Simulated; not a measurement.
Take SnTe in the rock salt structure (space group Fm-3m, No. 225; a = 6.4093 Å) as the base. Axes: x, y, z lie along the cube axes.

It is then changed as follows: uniaxial stress, 2 GPa tension along x, with the cell and atoms free to relax against it.

Levels (PAW, earlier PAW set): PBE (420 eV, spin-orbit coupling left out); HSE06 (420 eV, spin-orbit coupling left out).

The geometry is relaxed with PBE.

PBE band gap: 0.08 eV

Q: How does going to HSE06 change the band gap?

A: The band gap rises by 0.26 eV to 0.34 eV.

Single points use the geometry relaxed with PBE. HSE06 was sampled on its mesh, a few special points and the semilocal edge points, so its gap is an upper bound. With Te present, leaving out spin-orbit coupling can change the band edges. Load acts through the strain it causes; cell and atoms are relaxed under it. Stability under load was not tested beyond the relaxation. A zero or small gap of SnTe can be the functional's error rather than a property of the material.
